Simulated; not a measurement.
A structure of (CdS)3/(CdSe)7 zinc blende (110) superlattice on CdS (CdS and CdSe held in this type, which need not be the stable form) off equilibrium:

```xyz
20
Lattice="4.1902 0.0000 0.0000 0.0000 5.9253 0.0000 0.0000 0.0000 22.0843" Properties=species:S:1:pos:R:3 pbc="T T T"
Cd     0.0000     0.0000     0.0000
S      2.0951     1.4813     0.0000
Cd     2.0951     2.9626     2.0951
S      0.0000     4.4440     2.0951
Cd     0.0000     0.0000     4.1902
S      2.0951     1.4813     4.1902
Cd     2.0951     2.9626     6.3663
Se     0.0000     4.4440     6.3663
Cd     0.0000     0.0000     8.6233
Se     2.0951     1.4813     8.6233
Cd     2.0951     2.9626    10.8803
Se     0.0000     4.4440    10.8803
Cd     0.0000     0.0000    13.1373
Se     2.0951     1.4813    13.1373
Cd     2.0951     2.9626    15.3943
Se     0.0000     4.4440    15.3943
Cd     0.0000     0.0000    17.6513
Se     2.0951     1.4813    17.6513
Cd     2.0951     2.9626    19.9083
Se     0.0000     4.4440    19.9083
```

The numbers are results of PBE (plane waves to 420 eV, PAW), not measurements. No spin–orbit coupling. Its k-point mesh 6×4×1, Fermi–Dirac width 0.01 eV.

What forces act on the atoms (eV/Å, in the order given), and what is the pressure?


```json
[
 {"atom": "Cd1", "Fx": "0.000", "Fy": "0.191", "Fz": "0.224"},
 {"atom": "S2", "Fx": "0.000", "Fy": "0.068", "Fz": "-0.210"},
 {"atom": "Cd3", "Fx": "0.000", "Fy": "0.001", "Fz": "0.000"},
 {"atom": "S4", "Fx": "0.000", "Fy": "-0.014", "Fz": "0.000"},
 {"atom": "Cd5", "Fx": "0.000", "Fy": "0.191", "Fz": "-0.224"},
 {"atom": "S6", "Fx": "0.000", "Fy": "0.068", "Fz": "0.210"},
 {"atom": "Cd7", "Fx": "0.000", "Fy": "-0.674", "Fz": "-0.204"},
 {"atom": "Se8", "Fx": "0.000", "Fy": "0.416", "Fz": "0.241"},
 {"atom": "Cd9", "Fx": "0.000", "Fy": "-0.515", "Fz": "0.004"},
 {"atom": "Se10", "Fx": "0.000", "Fy": "0.521", "Fz": "0.001"},
 {"atom": "Cd11", "Fx": "0.000", "Fy": "-0.514", "Fz": "-0.001"},
 {"atom": "Se12", "Fx": "0.000", "Fy": "0.513", "Fz": "0.001"},
 {"atom": "Cd13", "Fx": "0.000", "Fy": "-0.512", "Fz": "0.000"},
 {"atom": "Se14", "Fx": "0.000", "Fy": "0.512", "Fz": "0.000"},
 {"atom": "Cd15", "Fx": "0.000", "Fy": "-0.514", "Fz": "0.001"},
 {"atom": "Se16", "Fx": "0.000", "Fy": "0.513", "Fz": "-0.001"},
 {"atom": "Cd17", "Fx": "0.000", "Fy": "-0.515", "Fz": "-0.004"},
 {"atom": "Se18", "Fx": "0.000", "Fy": "0.521", "Fz": "-0.001"},
 {"atom": "Cd19", "Fx": "0.000", "Fy": "-0.674", "Fz": "0.204"},
 {"atom": "Se20", "Fx": "0.000", "Fy": "0.416", "Fz": "-0.241"}
]
```

Pressure: 2.46 GPa.
